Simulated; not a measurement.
Take NbSi₂ (space group P6_222, No. 180; a = 4.767 Å, c = 6.576 Å) as the base.

All numbers come from PBEsol, scalar-relativistic without spin-orbit coupling.

One change was made to it. Results:

```json
[
 {"quantity": "density", "base": "5.74 g/cm³", "after": "6.29 g/cm³"},
 {"quantity": "shortest interatomic distance", "base": "2.558 Å", "after": "2.408 Å"}
]
```

Problem. Which of these changes matches the shifts?
(A) Nb → Tl
(B) Si → Ag
(C) Nb → Ta

Solution. A, Nb → Tl. For comparison, the density in the other runs: Si → Ag gives 9.96 g/cm³; Nb → Ta gives 9.18 g/cm³.

Stability against distortions was not tested. As relaxed here, TlSi2 and NbAg2 are hypothetical phases, not in the database extracts checked. All final runs are without spin polarisation. An odd electron count without spin: TlSi2, NbSi2, NbAg2 and TaSi2. TlSi2 changed shape or symmetry markedly on relaxing and may have left the parent's structure type. NbAg2 has a high density of states at the Fermi level and may be magnetic at this level.
